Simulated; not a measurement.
## V_Ag in fcc Ag

Method: PBE, PAW (plane waves to 420 eV). Set-up: 32-site cell; 6×6×6 shifted k-points; start: the Ag site; energies good to tenths of an eV; the relaxation kept the symmetry of the starting site.

Neighbours after relaxation, in Å: of the emptied site: Ag 2.90, Ag 2.90, Ag 2.90, Ag 2.90, Ag 2.90, Ag 2.90, Ag 2.90, Ag 2.90 (the shell may go on).

Formation energies E_f are those of the neutral cell. Chemical conditions: host crystal and elements as references (Δμ(Ag) = 0.00 eV; only phases computed here count, gases as isolated molecules at 0 K). Reference phases: Ag: fcc Ag.

```csv
charge,moment (μB),point group,largest move off a lattice site (Å),"E_f, host crystal and elements as references (eV)"
0,not spin-polarised,Oh,0.03,0.82
```

Point groups are those of the whole cell at tolerances of 0.03 and 0.1 Å ("near" where only the looser one holds); none is given for unsettled states.

All states together cost roughly 6 core-minutes.
